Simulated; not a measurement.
A free linear chain of Sn atoms, stretched and compressed along its axis from its relaxed period of 5.525 Å, which holds two equally spaced atoms, with the atoms relaxed at each length.

Calculation: PBE (plane waves to 420 eV, PAW). Mesh 1×1×54. No spin polarisation, so a magnetic state wasn't tested. One-dimensional cell, images about 11 Å apart. A hypothetical model. Only distortions within the start's symmetry and period were free. Pairing along the axis, which can open a gap, is among the distortions not tried. Values not marked SOC lack spin–orbit coupling. Buckling under compression is shut out by symmetry and the short period. Energies are free energies at a Fermi–Dirac width of 0.02 eV, from the unstrained cell.

```csv
strain (%),energy (meV a period),axial force (nN)
-3.0,+41,-0.83
-1.5,+12,-0.40
0.0,0,0.00
+1.5,+9,+0.28
+3.0,+31,+0.60
```
